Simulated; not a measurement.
Unnamed-code run on LaNiGe₃ (I4mm, 5 atoms in the cell): self-consistent single point.

Method: LDA (PW92), default PAW files made with PBE (plane waves; the unnamed code).

```yaml
crystal:
  lattice:
    - [-2.19443, 2.19443, 4.82653]
    - [2.19443, -2.19443, 4.82653]
    - [2.19443, 2.19443, -4.82653]
  atoms:
    - { symbol: La, position: [0.57708, 0.57708, 0.00000] }
    - { symbol: Ni, position: [0.23409, 0.23409, 0.00000] }
    - { symbol: Ge, position: [0.82993, 0.32993, 0.50000] }
    - { symbol: Ge, position: [0.32993, 0.82993, 0.50000] }
    - { symbol: Ge, position: [0.99096, 0.99096, 0.00000] }
```

Reference input (self-consistent single point, DFT, LDA (PW92), plane waves, default PAW files made with PBE): basis.ecutwfc = 420 eV; kpoints.mp_grid.grid = 5 5 5; hamiltonian.xc = lda; hamiltonian.pseudopotentials = {kind: paw} (the program's default PAW files); scf.occupations.method = gaussian; scf.occupations.width = 0.1 eV. This run's input differs from it in these lines:

Unnamed-code input:
```diff
@@ -12,3 +12,3 @@
 basis:
-  ecutwfc: 420.0 eV
+  ecutwfc: 145.0 eV
 kpoints:
```

Log, with long lists cut:

```
SCF iter   1: F=—  HF=-24323.420224 eV  |F-HF|=—  |Δ(HF+E_count)|=         —  Δρ=8.28e-1  dr2=5.13e2  ethr=1.77e-3  ⟨swp⟩=6.2  Hψ=2707  notcnv=0
all-band conjugate gradients solve this SCF's bands
preconditioner: auto → LDOS
SCF iter   2: F=—  HF=-24299.155419 eV  |F-HF|=—  |Δ(HF+E_count)|=    2.43e1  Δρ=6.08e-1  dr2=1.43e2  ethr=1.77e-3  ⟨swp⟩=3.2  Hψ=3312  notcnv=0  defer=33
   [... lines left out ...]
SCF iter  10: F=—  HF=-24220.189209 eV  |F-HF|=—  |Δ(HF+E_count)|=   3.30e-4  Δρ=2.19e-4  dr2=5.25e-5  ethr=3.57e-6  ⟨swp⟩=1.5  Hψ=761  notcnv=0  defer=35
SCF iter  11: F=—  HF=-24220.189195 eV  |F-HF|=—  |Δ(HF+E_count)|=   1.44e-5  Δρ=2.98e-5  dr2=9.60e-7  ethr=7.39e-8  ⟨swp⟩=2.0  Hψ=914  notcnv=0  defer=35
SCF iter  12: F=—  HF=-24220.189195 eV  |F-HF|=—  |Δ(HF+E_count)|=   1.25e-7  Δρ=1.46e-5  dr2=2.09e-7  ethr=1.35e-9  ⟨swp⟩=2.0  Hψ=896  notcnv=0  defer=35
SCF iter  13: F=-24220.189195 eV  HF=-24220.189195 eV  |F-HF|=3.17e-8  |Δ(HF+E_count)|=   2.15e-8  Δρ=6.14e-6  dr2=3.60e-8  ethr=1.41e-10  ⟨swp⟩=8.2  Hψ=2186  notcnv=0
SCF 1 converged in 13 iterations: F = -24220.189195 eV  dr2 = 3.60e-8
Free energy (F): -24220.189195 eV
Internal energy: -24220.169099 eV  (E = F + TS)
E sigma→0 (E₀):  -24220.179147 eV
Entropy (-TS):   -0.020095 eV (-4.019 meV/atom)
Fermi energy:    12.658716 eV
--- Forces (eV/Å), atoms counted from 1 ---
  atom   1  La    -0.00000000    -0.00000000    -0.45598099
  atom   2  Ni    -0.00000000     0.00000000    -0.81451822
  atom   3  Ge    -0.00000000     0.00000000    -1.84091291
  atom   4  Ge     0.00000000    -0.00000000    -1.84091291
  atom   5  Ge    -0.00000000    -0.00000000     4.95371316
--- Stress (GPa, compression-positive) ---
        3.625239       0.000000      -0.000000
        0.000000       3.625239      -0.000000
       -0.000000       0.000000     -29.484143
  P = ⅓ Tr σ = -7.4112 GPa (-74.112 kbar)
  The stress holds the Pulay correction. Without it, at fixed plane waves, as pw.x and ABINIT print it: P = -1625.4641 GPa
```

The run converged in 13 iterations. Against the reference run the free energy goes up by 56.0 eV/atom, the pressure goes from -4.49 to -7.41 GPa and the largest force goes from 0.282 to 4.954 eV/Å.

The starting cell comes from a database of computed structures (which also holds hypothetical and non-ambient phases and stackings), without a prior relaxation at this level. Its lattice was rescaled by up to half a per cent. One atom was moved a little off its site on purpose. Spin polarisation is off. The forces above 1 eV/Å come from the low cutoff, not from the geometry: at 420 eV the largest is 0.282 eV/Å. The unnamed code's pressure includes its estimate of the finite-basis (Pulay) stress. Without the estimate this run gives -1625.46 GPa. The cutoff lies below the one recommended for these files.
